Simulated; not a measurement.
**Response to strain in TiAl**

The parent structure is TiAl (space group P4/mmm, No. 123; a = 2.813 Å, c = 4.062 Å; relaxed with 0.1 eV smearing). Axes: x, y, z lie along a, b, c of the conventional cell.

Strains are applied to the cell and any free atomic positions relax; under biaxial strain the out-of-plane vector relaxes too.

All numbers come from r2SCAN, spin-orbit coupling left out.

Candidates:
(a) biaxial strain −1.50 %, plane normal [001], relaxed out of plane
(b) biaxial strain −3.00 %, plane normal [001], relaxed out of plane
(c) biaxial strain −2.00 %, plane normal [001], relaxed out of plane
(d) biaxial strain −0.50 %, plane normal [001], relaxed out of plane
(e) biaxial strain −1.00 %, plane normal [001], relaxed out of plane

Notes on the quantities. in-plane stress: mean in-plane stress (compression positive).

Problem. Order them by in-plane stress, lowest first, and estimate the stress of each in GPa.

Solution. (d) biaxial strain −0.50 %, plane normal [001], relaxed out of plane (+1.0 GPa), (e) biaxial strain −1.00 %, plane normal [001], relaxed out of plane (+2.0 GPa), (a) biaxial strain −1.50 %, plane normal [001], relaxed out of plane (+3.0 GPa), (c) biaxial strain −2.00 %, plane normal [001], relaxed out of plane (+4.1 GPa), (b) biaxial strain −3.00 %, plane normal [001], relaxed out of plane (+6.4 GPa)

Stability against distortions was not tested. The final runs are not spin-polarised.
